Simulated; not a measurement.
Start of a relaxation of an F-capped Si nanowire along [110], 8 atoms a period besides the caps:

```
CELL_PARAMETERS angstrom
     18.00000     0.00000     0.00000
      0.00000    20.00000     0.00000
      0.00000     0.00000     3.86787
ATOMIC_POSITIONS crystal
  Si 0.39256 0.46581 0.00000
  Si 0.39256 0.53419 0.50000
  Si 0.50000 0.32906 0.50000
  Si 0.50000 0.39744 0.00000
  Si 0.50000 0.60256 0.50000
  Si 0.50000 0.67094 0.00000
  Si 0.60744 0.46581 0.00000
  Si 0.60744 0.53419 0.50000
  F  0.31592 0.41704 0.00000
  F  0.31592 0.58296 0.50000
  F  0.42336 0.28029 0.50000
  F  0.57664 0.28029 0.50000
  F  0.42336 0.71971 0.00000
  F  0.57664 0.71971 0.00000
  F  0.68408 0.41704 0.00000
  F  0.68408 0.58296 0.50000
```

The numbers are results of PBE (plane waves to 420 eV, PAW), not measurements. Mesh 1×1×8. No spin polarisation. Periodic along z alone, with about 11 Å of vacuum beside it. An idealised model, cut from the bulk lattice. Fermi–Dirac width 0.02 eV. Atoms and the period are free.

Task: What does it relax into, and how much energy is released?

Result: The free energy falls by 0.745 eV a period.

```
CELL_PARAMETERS angstrom
     18.00000     0.00000     0.00000
      0.00000    20.00000     0.00000
      0.00000     0.00000     3.94465
ATOMIC_POSITIONS crystal
  Si 0.39144 0.46686 0.00000
  Si 0.39144 0.53314 0.50000
  Si 0.50000 0.33416 0.50000
  Si 0.50000 0.39976 0.00000
  Si 0.50000 0.60024 0.50000
  Si 0.50000 0.66584 0.00000
  Si 0.60856 0.46686 0.00000
  Si 0.60856 0.53314 0.50000
  F  0.31941 0.41811 0.00000
  F  0.31941 0.58189 0.50000
  F  0.42820 0.28672 0.50000
  F  0.57180 0.28672 0.50000
  F  0.42820 0.71328 0.00000
  F  0.57180 0.71328 0.00000
  F  0.68059 0.41811 0.00000
  F  0.68059 0.58189 0.50000
```
